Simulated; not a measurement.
**CsPbBr3 under a change: Au on a Br site, symmetric start**

Consider a 20-atom supercell of CsPbBr3 in the cubic perovskite structure (space group Pm-3m, No. 221; a = 6.003 Å) at its relaxed geometry.

One thing is altered: one Br atom is replaced by Au, atoms relaxed at fixed cell.

Level of theory: PBE, PAW, 420 eV (spin-orbit coupling left out), earlier PAW set. k-mesh 3×3×3 (Γ-centred); smearing 0.01 eV (Fermi–Dirac).

The pressure goes from zero to -0.2 GPa and the gap of the supercell falls by 0.24 eV (1.79 eV → 1.55 eV). The energy gained by relaxation is 0.04 eV and the largest displacement of a host atom from its site in the perfect cell amounts to 0.11 Å.

Other magnetic orders, which the real material may have, were not ruled out. The cell is small, so the values are those of an ordered compound at a high defect concentration; dilute-limit values will differ. The defect started on the symmetric site and kept its symmetry, so it may sit on a saddle. Spin-orbit coupling, missing from the scalar runs, can matter with Au and Pb. Seeded moments were not kept for Au on a Br site. Many cubic perovskites are stable only at high temperature; tilts and polar distortions were not tested. The defect cell is spin-polarised and ends with 0.0 μB. This is not the structure that CsPbBr3 has at room temperature and ambient pressure.
